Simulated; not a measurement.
Take MoTe2 (space group P6_3/mmc, No. 194; layered, stacked along the Cartesian z axis) as the base.

```
MoTe2
1.0
    3.49664     0.00000     0.00000
   -1.74832     3.02818     0.00000
    0.00000     0.00000    13.69594
Te Mo
4 2
Direct
  0.66667   0.33333   0.38268
  0.33333   0.66667   0.88268
  0.33333   0.66667   0.61732
  0.66667   0.33333   0.11732
  0.66667   0.33333   0.75000
  0.33333   0.66667   0.25000
```

Cartesian axes are those of the cell as printed.

Computed with PBE-D3(BJ) (plane waves to 420 eV, PAW, no spin-orbit coupling).

Strains are applied to the cell and any free atomic positions relax; under biaxial strain the out-of-plane vector relaxes too.

One change was made to it. Results:

| quantity | base | after |
|---|---|---|
| smallest direct gap | 1.03 eV | 0.98 eV |
| band gap | 0.60 eV | 0.55 eV |

### Question
What was done to the base?
A) biaxial strain +3.00 %, plane normal [001], relaxed out of plane
B) biaxial strain +1.80 %, plane normal [001], relaxed out of plane
C) biaxial strain +1.20 %, plane normal [001], relaxed out of plane

### Answer
C, biaxial strain +1.20 %, plane normal [001], relaxed out of plane. For comparison, the smallest direct gap in the other runs: biaxial strain +1.80 %, plane normal [001], relaxed out of plane gives 0.94 eV; biaxial strain +3.00 %, plane normal [001], relaxed out of plane gives 0.86 eV.

Spin-orbit coupling, missing from the scalar runs, can matter with Te. No phonon test of stability was made. The D3 term's C6 switches between coordination references near this geometry, which can add small steps to energies.

The program is a first-principles code.
